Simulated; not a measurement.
Start of a relaxation of (Ga,In)P alloy cell Ga5In3P8 (zinc blende start), prepared with a machine-learned potential:

```xyz
16
Lattice="0.0000 5.6395 5.6395 5.6419 -0.0024 5.6419 5.6395 5.6395 0.0000" Properties=species:S:1:pos:R:3 pbc="T T T"
Ga     0.0245    -0.0245    -0.0069
Ga     2.8494     2.7901     0.0296
In     2.8332     0.0286     2.7911
In     5.6109     2.8063     2.7911
Ga     0.0245     2.8267     2.8443
Ga     2.8128     5.6150     2.8443
Ga     2.7833     2.8562     5.6030
In     5.6109     5.6681     5.6529
P      1.3351     1.4804     1.3393
P      4.1591     4.3044     1.3393
P      4.2283     1.4112     4.3974
P      7.1263     4.1528     4.3065
P      1.4043     4.2352     4.2240
P      4.1591     7.1200     4.1549
P      4.2283     4.0619     7.0481
P      7.2171     7.0507     7.0481
```

The numbers are results of PBE (plane waves to 420 eV, PAW), not measurements. Scalar-relativistic, without spin–orbit coupling. Its k-point mesh 4×4×4, Fermi–Dirac width 0.01 eV.

Held fixed: nothing of the cell; free forces relaxed under 0.03 eV/Å.

Task: What does it relax into, and how much energy is released?

Result: The energy falls by 0.167 eV, and the end has space group R3m, which the start had and the run cannot lower.

```xyz
16
Lattice="0.0000 5.6771 5.6771 5.6862 -0.0091 5.6862 5.6771 5.6771 0.0000" Properties=species:S:1:pos:R:3 pbc="T T T"
Ga    -0.0049     0.0049     0.0018
Ga     2.8403     2.8368     0.0018
In     2.8436     0.0015     2.8371
In     5.6756     2.8335     2.8371
Ga    -0.0049     2.8367     2.8337
Ga     2.8404     5.6820     2.8337
Ga     2.8443     2.8328     5.6828
In     5.6756     5.6786     5.6822
P      1.3655     1.4738     1.3647
P      4.2033     4.3116     1.3647
P      4.2629     1.4142     4.3831
P      7.1670     4.1872     4.3285
P      1.4201     4.2570     4.2586
P      4.2033     7.1509     4.2041
P      4.2629     4.1326     7.1014
P      7.2216     7.0913     7.1014
```
